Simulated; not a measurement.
We look at the energy of the reaction between neutral defects in InAs (zinc blende, F-43m). Reaction: cell B + 2 As (R-3m) → cell A + InAs (zinc blende). Negative: the products are lower in energy.

Cell A: a supercell of 64 sites of InAs (zinc blende, F-43m) with C on an In site (4 As at 2.13 Å); an odd number of electrons; spin state with PBE: no moments, k-point mesh 2×2×2.
```yaml
crystal:
  lattice:
    - [12.22214, 0.00000, 0.00000]
    - [0.00000, 12.22214, 0.00000]
    - [0.00000, 0.00000, 12.22214]
  atoms:
    - { symbol: In, position: [0.00000, 0.00000, 0.00000] }
    - { symbol: In, position: [0.99830, 0.24974, 0.24974] }
    - { symbol: In, position: [0.24974, 0.99830, 0.24974] }
    - { symbol: In, position: [0.24974, 0.24974, 0.99830] }
    - { symbol: As, position: [0.12509, 0.12509, 0.12509] }
    - { symbol: As, position: [0.12416, 0.37485, 0.37485] }
    - { symbol: As, position: [0.37485, 0.12416, 0.37485] }
    - { symbol: As, position: [0.37485, 0.37485, 0.12416] }
    - { symbol: In, position: [0.00000, 0.00000, 0.50000] }
    - { symbol: In, position: [0.00170, 0.24974, 0.75026] }
    - { symbol: In, position: [0.24974, 0.00170, 0.75026] }
    - { symbol: In, position: [0.25824, 0.25824, 0.49749] }
    - { symbol: As, position: [0.12947, 0.12947, 0.62259] }
    - { symbol: As, position: [0.12947, 0.37741, 0.87053] }
    - { symbol: As, position: [0.37741, 0.12947, 0.87053] }
    - { symbol: As, position: [0.39931, 0.39931, 0.60069] }
    - { symbol: In, position: [0.00000, 0.50000, 0.00000] }
    - { symbol: In, position: [0.00170, 0.75026, 0.24974] }
    - { symbol: In, position: [0.25824, 0.49749, 0.25824] }
    - { symbol: In, position: [0.24974, 0.75026, 0.00170] }
    - { symbol: As, position: [0.12947, 0.62259, 0.12947] }
    - { symbol: As, position: [0.12947, 0.87053, 0.37741] }
    - { symbol: As, position: [0.39931, 0.60069, 0.39931] }
    - { symbol: As, position: [0.37741, 0.87053, 0.12947] }
    - { symbol: In, position: [0.00000, 0.50000, 0.50000] }
    - { symbol: In, position: [0.99830, 0.75026, 0.75026] }
    - { symbol: In, position: [0.25824, 0.50251, 0.74176] }
    - { symbol: In, position: [0.25824, 0.74176, 0.50251] }
    - { symbol: As, position: [0.12416, 0.62515, 0.62515] }
    - { symbol: As, position: [0.12509, 0.87491, 0.87491] }
    - { symbol: As, position: [0.37485, 0.62515, 0.87584] }
    - { symbol: As, position: [0.37485, 0.87584, 0.62515] }
    - { symbol: In, position: [0.50000, 0.00000, 0.00000] }
    - { symbol: In, position: [0.49749, 0.25824, 0.25824] }
    - { symbol: In, position: [0.75026, 0.00170, 0.24974] }
    - { symbol: In, position: [0.75026, 0.24974, 0.00170] }
    - { symbol: As, position: [0.62259, 0.12947, 0.12947] }
    - { symbol: As, position: [0.60069, 0.39931, 0.39931] }
    - { symbol: As, position: [0.87053, 0.12947, 0.37741] }
    - { symbol: As, position: [0.87053, 0.37741, 0.12947] }
    - { symbol: In, position: [0.50000, 0.00000, 0.50000] }
    - { symbol: In, position: [0.50251, 0.25824, 0.74176] }
    - { symbol: In, position: [0.75026, 0.99830, 0.75026] }
    - { symbol: In, position: [0.74176, 0.25824, 0.50251] }
    - { symbol: As, position: [0.62515, 0.12416, 0.62515] }
    - { symbol: As, position: [0.62515, 0.37485, 0.87584] }
    - { symbol: As, position: [0.87491, 0.12509, 0.87491] }
    - { symbol: As, position: [0.87584, 0.37485, 0.62515] }
    - { symbol: In, position: [0.50000, 0.50000, 0.00000] }
    - { symbol: In, position: [0.50251, 0.74176, 0.25824] }
    - { symbol: In, position: [0.74176, 0.50251, 0.25824] }
    - { symbol: In, position: [0.75026, 0.75026, 0.99830] }
    - { symbol: As, position: [0.62515, 0.62515, 0.12416] }
    - { symbol: As, position: [0.62515, 0.87584, 0.37485] }
    - { symbol: As, position: [0.87584, 0.62515, 0.37485] }
    - { symbol: As, position: [0.87491, 0.87491, 0.12509] }
    - { symbol: C, position: [0.50000, 0.50000, 0.50000] }
    - { symbol: In, position: [0.49749, 0.74176, 0.74176] }
    - { symbol: In, position: [0.74176, 0.49749, 0.74176] }
    - { symbol: In, position: [0.74176, 0.74176, 0.49749] }
    - { symbol: As, position: [0.60069, 0.60069, 0.60069] }
    - { symbol: As, position: [0.62259, 0.87053, 0.87053] }
    - { symbol: As, position: [0.87053, 0.62259, 0.87053] }
    - { symbol: As, position: [0.87053, 0.87053, 0.62259] }
```

Cell B: a supercell of 64 sites of InAs (zinc blende, F-43m) with C on an As site (4 In at 2.24 Å); an odd number of electrons; spin state with PBE: no moments, k-point mesh 2×2×2.
```yaml
crystal:
  lattice:
    - [12.22214, 0.00000, 0.00000]
    - [0.00000, 12.22214, 0.00000]
    - [0.00000, 0.00000, 12.22214]
  atoms:
    - { symbol: In, position: [0.00022, 0.00022, 0.99978] }
    - { symbol: In, position: [0.00263, 0.25137, 0.25263] }
    - { symbol: In, position: [0.25137, 0.00263, 0.25263] }
    - { symbol: In, position: [0.25008, 0.25008, 0.99800] }
    - { symbol: As, position: [0.12563, 0.12563, 0.12502] }
    - { symbol: As, position: [0.13075, 0.37262, 0.38075] }
    - { symbol: As, position: [0.37262, 0.13075, 0.38075] }
    - { symbol: As, position: [0.37500, 0.37500, 0.12500] }
    - { symbol: In, position: [0.00263, 0.00263, 0.50137] }
    - { symbol: In, position: [0.00200, 0.25008, 0.74992] }
    - { symbol: In, position: [0.25008, 0.00200, 0.74992] }
    - { symbol: In, position: [0.26936, 0.26936, 0.51936] }
    - { symbol: As, position: [0.13075, 0.13075, 0.62262] }
    - { symbol: As, position: [0.13075, 0.37738, 0.86925] }
    - { symbol: As, position: [0.37738, 0.13075, 0.86925] }
    - { symbol: C, position: [0.37500, 0.37500, 0.62500] }
    - { symbol: In, position: [0.00263, 0.49863, 0.99737] }
    - { symbol: In, position: [0.00022, 0.74978, 0.25022] }
    - { symbol: In, position: [0.25008, 0.49992, 0.25200] }
    - { symbol: In, position: [0.25137, 0.74737, 0.99737] }
    - { symbol: As, position: [0.12563, 0.62437, 0.12498] }
    - { symbol: As, position: [0.12563, 0.87502, 0.37563] }
    - { symbol: As, position: [0.37738, 0.61925, 0.38075] }
    - { symbol: As, position: [0.37500, 0.87500, 0.12500] }
    - { symbol: In, position: [0.00200, 0.49992, 0.50008] }
    - { symbol: In, position: [0.00263, 0.74737, 0.74863] }
    - { symbol: In, position: [0.26936, 0.48064, 0.73064] }
    - { symbol: In, position: [0.25008, 0.74800, 0.50008] }
    - { symbol: As, position: [0.13075, 0.61925, 0.62738] }
    - { symbol: As, position: [0.12563, 0.87498, 0.87437] }
    - { symbol: As, position: [0.37262, 0.61925, 0.86925] }
    - { symbol: As, position: [0.37500, 0.87500, 0.62500] }
    - { symbol: In, position: [0.49863, 0.00263, 0.99737] }
    - { symbol: In, position: [0.49992, 0.25008, 0.25200] }
    - { symbol: In, position: [0.74978, 0.00022, 0.25022] }
    - { symbol: In, position: [0.74737, 0.25137, 0.99737] }
    - { symbol: As, position: [0.62437, 0.12563, 0.12498] }
    - { symbol: As, position: [0.61925, 0.37738, 0.38075] }
    - { symbol: As, position: [0.87502, 0.12563, 0.37563] }
    - { symbol: As, position: [0.87500, 0.37500, 0.12500] }
    - { symbol: In, position: [0.49992, 0.00200, 0.50008] }
    - { symbol: In, position: [0.48064, 0.26936, 0.73064] }
    - { symbol: In, position: [0.74737, 0.00263, 0.74863] }
    - { symbol: In, position: [0.74800, 0.25008, 0.50008] }
    - { symbol: As, position: [0.61925, 0.13075, 0.62738] }
    - { symbol: As, position: [0.61925, 0.37262, 0.86925] }
    - { symbol: As, position: [0.87498, 0.12563, 0.87437] }
    - { symbol: As, position: [0.87500, 0.37500, 0.62500] }
    - { symbol: In, position: [0.49992, 0.49992, 0.99800] }
    - { symbol: In, position: [0.49863, 0.74737, 0.25263] }
    - { symbol: In, position: [0.74737, 0.49863, 0.25263] }
    - { symbol: In, position: [0.74978, 0.74978, 0.99978] }
    - { symbol: As, position: [0.62437, 0.62437, 0.12502] }
    - { symbol: As, position: [0.62437, 0.87498, 0.37563] }
    - { symbol: As, position: [0.87498, 0.62437, 0.37563] }
    - { symbol: As, position: [0.87500, 0.87500, 0.12500] }
    - { symbol: In, position: [0.48064, 0.48064, 0.51936] }
    - { symbol: In, position: [0.49992, 0.74800, 0.74992] }
    - { symbol: In, position: [0.74800, 0.49992, 0.74992] }
    - { symbol: In, position: [0.74737, 0.74737, 0.50137] }
    - { symbol: As, position: [0.61925, 0.61925, 0.62262] }
    - { symbol: As, position: [0.62437, 0.87502, 0.87437] }
    - { symbol: As, position: [0.87502, 0.62437, 0.87437] }
    - { symbol: As, position: [0.87500, 0.87500, 0.62500] }
```

Reference: InAs (zinc blende, F-43m), 64 atoms in the cell, the relaxed perfect crystal repeated, atoms not moved again, k-point mesh 2×2×2 on the run's own vectors.

Reference: As (R-3m), 2 atoms in the cell, k-point mesh 12×12×12 on the run's own vectors. Conventional cell: a = 3.7838 Å, b = 3.7838 Å, c = 10.1036 Å, α = 90.00°, β = 90.00°, γ = 120.00°.

All numbers come from an electronic-structure code, plane waves with PAW, the program's default PAW set, cutoff 420 eV, 500 eV for r2SCAN. The structures are at rest with PBE+D3(BJ), within the held lattices; other levels are single points on them. Neutral cells; Fermi-Dirac smearing of at most 0.05 eV in the solids, energies taken to zero width. The lattices are those relaxed with PBE+D3(BJ), so at other levels the solids can be strained, which adds to the spread. Larger cells are relaxed from a start prepared with the learned potential CHGNet till forces fall under 0.03 eV/Å, which some starts already meet. A dispersion term (D3(BJ), or D4 for r2SCAN) was computed beside these levels and is taken off wherever the name lacks it. The PAW files were made for PBE and serve at the other functionals too. Space groups of crystals are read within 0.01 Å. No zero-point or thermal terms. No structure search was made; lower ones may exist. Spin-orbit coupling is left out. No correction for cell size or band filling: carbon gives an electron on the In site and a hole on the As site, and at one dopant in 64 sites these carriers fill the host's bands well past their edges, so the values hold for this cell and mesh, not for dilute dopants. Both defect cells were started without moments, and spin-polarised starts weren't tried. Cell A has symmetry P-43m within 0.02 Å and got no random move, so less symmetric positions, which may lie lower, weren't tried. Cell B has symmetry P-43m within 0.02 Å and got no random move, so less symmetric positions, which may lie lower, weren't tried.

Problem. Give the value at the level r2SCAN.

Solution. 0.93 eV, for cell B + 2 As (R-3m) → cell A + InAs (zinc blende).

Problem. List the value at the remaining levels and say how far they part.

Solution. 
| Functional | value (eV) | less r2SCAN |
|---|---|---|
| PBE+D3(BJ) | 1.01 | 0.08 |
| r2SCAN+D4 | 1.02 | 0.09 |

The levels shown span 0.09 eV, from r2SCAN (0.93) to r2SCAN+D4 (1.02).
